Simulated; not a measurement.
Ag interstitial in monoclinic HfO2 (the name describes the start): one set of geometries, relaxed with PBE, evaluated (PAW, plane waves to 420 eV, 500 eV under r2SCAN) with PBE, r2SCAN.

Set-up: 96-site cell; 2×2×2 shifted k-points; start: void with 3O nearest, no. 1; charged states image-corrected; no spin–orbit coupling; not converged in cell size; relaxed from one start, so a lower configuration may exist; flagged in the runs: a host whose relaxation on this sampling wasn't shown to rest, a strain field that reaches the edge of the cell.

```csv
quantity,PBE,r2SCAN
host gap (eV),4.04,4.54
ε(+1/0) above the VBM (eV),3.62,4.08
neutral formation energy against fcc Ag (eV),6.20,6.08
largest moment on one atom at charge 0 (μB),0.07,0.07
```

PBE narrows the gap by 0.50 eV against r2SCAN, the highest level run, and puts the level shown 0.46 eV lower above the valence-band maximum (from the rounded values).

The program is a code for electronic structure.
